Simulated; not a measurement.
Start from ZrN in the rock salt structure (space group Fm-3m, No. 225; a = 4.586 Å; relaxed with 0.1 eV smearing). Axes: x, y, z lie along the cube axes.

All numbers come from r2SCAN/PAW, no SOC.

Before the change:

* **Pressure**: 0.0 GPa
* **Shortest interatomic distance**: 2.293 Å

Now apply this change: the cell is compressed by 0.88 % along y with no lateral relaxation; the atoms relax in the strained cell.

Problem. Estimate the effect on the pressure, energy relative to the base and shortest interatomic distance.

Solution. The pressure (mean of the normal stresses, compression positive) goes from zero to 2.4 GPa; the energy grows by 1.7 meV/atom; the shortest interatomic distance drops by 0.020 Å, from 2.293 Å to 2.273 Å.

Whether these cells are dynamically stable was not tested. The final runs are not spin-polarised. An odd electron count without spin: ZrN.
